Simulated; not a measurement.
## A computed series for CdSe: response to strain

Base system: CdSe in the zinc blende structure (space group F-43m, No. 216; a = 6.1332 Å). Axes: x, y, z lie along the cube axes.

Strains are applied to the cell and any free atomic positions relax; under biaxial strain the out-of-plane vector relaxes too.

Level of theory: r2SCAN, spin-orbit coupling left out.

Candidates:
(a) biaxial strain −2.08 %, plane normal [111], relaxed out of plane
(b) biaxial strain −2.50 %, plane normal [111], relaxed out of plane
(c) biaxial strain −0.42 %, plane normal [111], relaxed out of plane
(d) biaxial strain −0.83 %, plane normal [111], relaxed out of plane
(e) biaxial strain −1.25 %, plane normal [111], relaxed out of plane

Notes on the quantities. energy relative to the base: free energy F.

Task: Order them by energy relative to the base, highest first.

Result: (b) biaxial strain −2.50 %, plane normal [111], relaxed out of plane (+9.8 meV/atom), (a) biaxial strain −2.08 %, plane normal [111], relaxed out of plane (+6.8 meV/atom), (e) biaxial strain −1.25 %, plane normal [111], relaxed out of plane (+2.4 meV/atom), (d) biaxial strain −0.83 %, plane normal [111], relaxed out of plane (+1.1 meV/atom), (c) biaxial strain −0.42 %, plane normal [111], relaxed out of plane (+0.3 meV/atom)

No phonon test of stability was made.
